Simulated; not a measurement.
**NH3 on monolayer 1H MoS2, one in a 3x3 cell, started at the site 'top S'**

Host crystal: monolayer 1H MoS2, with a band gap (PBE, scalar-relativistic without spin-orbit coupling).

Calculation: PBE (plane waves to 420 eV, PAW).

Set-up: 31 atoms; mesh 2x2x1; 0.01 eV smearing; dipole correction on; 1 atoms held, the rest relaxed; no symmetry held; no spin, no spin-orbit, no U, no dispersion correction. At the end no host atom lies within bonding distance. In PBE it is, or lies within 0.03 eV of, the lowest of the starts that converged.

The adsorption energy against NH3(g) is -0.008 eV and the change of the step from the bottom to the top vacuum level, against the clean slab is -0.71 eV. The energy released by relaxation is 1.24 eV and the height of the binding atom over the mean of the host atoms within 0.3 Å of the top one is 3.851 Å. The nearest host atoms of the binding atom is S at 3.85 Å, S at 4.98 Å, S at 4.98 Å and the largest move of a host atom comes out as 0.00 Å. The cost is very roughly 15 core-minutes.

A negative adsorption energy means that the adsorbate is more stable on the surface than in its reference.
